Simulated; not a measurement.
Cell and atoms of amorphous Si16O24C12H32:

```
CELL_PARAMETERS angstrom
     10.74467     0.17475    -0.19118
      0.17475    11.52638    -0.64562
     -0.19118    -0.64562    11.12387
ATOMIC_POSITIONS crystal
  Si 0.41191 0.06352 0.59492
  Si 0.33908 0.05634 0.38782
  Si 0.71049 0.27108 0.39321
  Si 0.60395 0.00368 0.68306
  Si 0.37046 0.63943 0.58371
  Si 0.48362 0.39163 0.52551
  Si 0.87479 0.08676 0.30624
  Si 0.51621 0.25963 0.74732
  Si 0.08658 0.06215 0.00504
  Si 0.79147 0.21222 0.68068
  Si 0.60320 0.02786 0.28562
  Si 0.14735 0.80173 0.96198
  Si 0.64052 0.79290 0.13799
  Si 0.47403 0.81839 0.68174
  Si 0.53527 0.59098 0.98118
  Si 0.31927 0.13091 0.08538
  O  0.52883 0.72635 0.05443
  O  0.46092 0.08073 0.30580
  O  0.77358 0.78008 0.06553
  O  0.89727 0.94441 0.28656
  O  0.54889 0.35288 0.65197
  O  0.97863 0.15044 0.23200
  O  0.47268 0.53322 0.53225
  O  0.88931 0.13008 0.45342
  O  0.92890 0.12462 0.70594
  O  0.22309 0.09816 0.96477
  O  0.37780 0.26188 0.08136
  O  0.60168 0.93099 0.16371
  O  0.22924 0.14856 0.33231
  O  0.28773 0.57133 0.67710
  O  0.16485 0.76165 0.81815
  O  0.27536 0.83822 0.03988
  O  0.73969 0.94876 0.62621
  O  0.39300 0.18659 0.69199
  O  0.05798 0.92377 0.98086
  O  0.98029 0.11929 0.90201
  O  0.57615 0.34020 0.41604
  O  0.23176 0.93261 0.70099
  O  0.48750 0.33732 0.87577
  O  0.67773 0.56936 0.92796
  C  0.33931 0.93334 0.66262
  C  0.84954 0.35896 0.73836
  C  0.65637 0.15649 0.75665
  C  0.20695 0.50082 0.22720
  C  0.08138 0.12622 0.16528
  C  0.78801 0.74875 0.94352
  C  0.71476 0.14513 0.26776
  C  0.77429 0.17624 0.51142
  C  0.28414 0.90432 0.34993
  C  0.00178 0.09522 0.78780
  C  0.74314 0.65258 0.88025
  C  0.20187 0.13172 0.21076
  H  0.23211 0.62481 0.72676
  H  0.68270 0.15565 0.85313
  H  0.73389 0.87075 0.58394
  H  0.27705 0.87958 0.25181
  H  0.64083 0.96331 0.39014
  H  0.52357 0.50618 0.07028
  H  0.08066 0.70891 0.01182
  H  0.42646 0.04908 0.07002
  H  0.86598 0.36848 0.83675
  H  0.36116 0.33797 0.49916
  H  0.19241 0.82455 0.76890
  H  0.19186 0.89718 0.38753
  H  0.52724 0.84137 0.55936
  H  0.08813 0.04676 0.75860
  H  0.76214 0.63435 0.78437
  H  0.66363 0.74148 0.25268
  H  0.84361 0.80787 0.89956
  H  0.25715 0.50098 0.14308
  H  0.33019 0.32863 0.11878
  H  0.89515 0.90341 0.20528
  H  0.34676 0.84118 0.39068
  H  0.70843 0.10390 0.50681
  H  0.35499 0.79600 0.02863
  H  0.24211 0.57073 0.29330
  H  0.77934 0.42540 0.71756
  H  0.10739 0.51594 0.20832
  H  0.43477 0.58906 0.88662
  H  0.70716 0.17134 0.17596
  H  0.93651 0.37526 0.69492
  H  0.22037 0.41747 0.26517
  H  0.45068 0.30253 0.94215
  H  0.80479 0.35775 0.37155
```

Methods: PBE, scalar-relativistic without spin-orbit coupling; r2SCAN, scalar-relativistic without spin-orbit coupling; HSE06, scalar-relativistic without spin-orbit coupling. Neutral PBE cell, which sets geometry, pressure and energy: sampling: a 2×2×2 Γ-centred mesh; Fermi-Dirac width 0.02 eV; no spin polarisation. Exact exchange is cut at the faces of this 11 Å cell, which leaves hybrid gaps a finite-size error.

It comes from a melt-quench run on a machine-learned potential (CHGNet), relaxed afterwards by DFT. O atoms were pushed apart under 1.9 Å during the dynamics, to hinder bonds among them. The hot cell started wider than the set density and was brought back towards it in steps. It is the lowest in DFT energy of 2 quenches. It is a model cell: composition and starting density were chosen by hand, and all elements were melted together. No dispersion term was used. Its density started from a set value of 1.35 and ended at 1.22 g/cm³. Cooling (nominally 500 K/ps over its main leg) ran many orders faster than in experiment, which tends to leave more defects and strain. One small periodic cell is one sample of the glass; other quenches scatter about these values. Volume and shape were free in the relaxation.

Give the pressure, the energy against reference phases and the spacing of the highest filled and lowest empty levels.


```json
{
 "Pressure on a 2×2×2 Γ-centred mesh": "0.02 GPa",
 "Largest force and stress component on that mesh (the relaxation ran on the zone centre alone)": "0.04 eV/Å and 0.1 GPa",
 "Energy relative to CH4 gas + alpha cristobalite + 6H silicon carbide (lowest mix at this level among the phases computed, not always the ambient ones)": "0.441 eV/atom",
 "Level gap on a 2×2×2 Γ-centred mesh (PBE)": "0.51 eV",
 "Level gap at the zone centre (PBE)": "0.54 eV",
 "Level gap at the zone centre (r2SCAN)": "0.77 eV",
 "Level gap at the zone centre (HSE06)": "1.50 eV",
 "Distance between the nearest levels spread over more than a fifth of the atoms or a third of the atoms of their main element (six at least) (PBE, zone centre)": "1.74 eV"
}
```

At PBE and the zone centre, how localised are the states just below and above the Fermi level (participation number: the atoms over which a state spreads)?

The highest filled state is spread over 7.6 atoms' worth, largest on Si5, with weights by element (charge in smoothed Voronoi cells) Si 0.70, O 0.14, H 0.11. The lowest empty state is spread over 3.6 atoms' worth, largest on C50, with weights by element (charge in smoothed Voronoi cells) C 0.47, O 0.37, H 0.12.

At PBE the levels at the empty edge of the gap are localised (band-tail or defect states), and the nearest spread-out levels lie 1.7 eV apart at the zone centre.

Cut-offs for bonds: Si-Si 2.60 Å, Si-O 1.98 Å, Si-C 2.19 Å, Si-H 1.72 Å, O-O 1.58 Å, O-C 1.66 Å, O-H 1.22 Å, C-C 1.78 Å, C-H 1.32 Å, H-H 0.90 Å. Two cations that share two anions don't count as bonded, nor two that share one unless they lie closer than Si-Si 2.38 Å, Si-C 2.00 Å, C-C 1.63 Å.

A PBE run started with 1 μB on atoms that lack a bond or may hold spare charge lost its moments; other starts weren't tried.
